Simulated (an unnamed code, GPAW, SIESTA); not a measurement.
Code comparison for a (001) slab of Na (cut from a parent of space group no. 229; 6 atoms in the cell)

Self-consistent single point, at a second geometry (atoms moved at random). First geometry:

```
Na
1.0
    4.14872     0.00000     0.00000
    0.00000     4.14872     0.00000
    0.00000     0.00000    26.52010
Na
6
Cartesian
  0.00000   0.00000  10.10400
  2.07436   2.07436   8.00000
  0.00000   0.00000  14.31210
  2.07436   2.07436  12.20810
  0.00000   0.00000  18.52010
  2.07436   2.07436  16.41610
```

Second geometry:
```
CELL_PARAMETERS angstrom
      4.14872     0.00000     0.00000
      0.00000     4.14872     0.00000
      0.00000     0.00000    26.52010
ATOMIC_POSITIONS crystal
  Na 0.00440 0.00630 0.37796
  Na 0.49396 0.50950 0.30181
  Na 0.99644 0.00026 0.54157
  Na 0.51045 0.49348 0.45839
  Na 0.00424 0.99536 0.70000
  Na 0.49052 0.49509 0.62027
```

Shared settings, as the unnamed code writes them: kpoints.mp_grid.grid = 5 5 1; scf.occupations.method = gaussian; scf.occupations.width = 0.272 eV. Potentials and cutoffs stand in the table.

| code | model | ΔF from the first geometry (meV/atom) | largest force (eV/Å) | cutoff |
|---|---|---|---|---|
| unnamed code | PBE, PAW files | 1.1 | 0.104 | default |
| SIESTA | GGA PBE, numerical atomic orbitals TZP, PseudoDojo PBE standard norm-conserving potentials (rewritten from UPF to PSML) | 2.0 | – | grid 350 Ry |
| GPAW | PBE, GPAW PAW datasets PBE (gpaw-data 1.0.1) | 1.1 | 0.106 | 850 eV |

Size of the force on each atom (eV/Å): Sizes of forces hide their directions.

| code | Na1 | Na2 | Na3 | Na4 | Na5 | Na6 |
|---|---|---|---|---|---|---|
| unnamed code | 0.047 | 0.104 | 0.079 | 0.073 | 0.068 | 0.030 |
| GPAW | 0.047 | 0.106 | 0.078 | 0.072 | 0.069 | 0.030 |

A dash marks a value that a program does not give, or that is left out as unsure.

The spread over the programs that give each value: ΔF from the first geometry within 0.9 meV/atom; largest force within 0.002 eV/Å.

SIESTA uses small atom-centred bases, whose incompleteness enters pressures, forces and empty levels differently from a plane-wave cutoff.

The starting cell comes from a database of computed structures (which also holds hypothetical and non-ambient phases and stackings), without a prior relaxation at this level. The slab is cut from that crystal, and its faces are unrelaxed. Its lattice was rescaled in the plane by a random factor within 2.5 % of one. For this run, on top of that: atoms moved at random.

Left out of this page: CP2K (unsound by tests on forces, stress, charge or solver warnings).

Keys are those of the unnamed code.
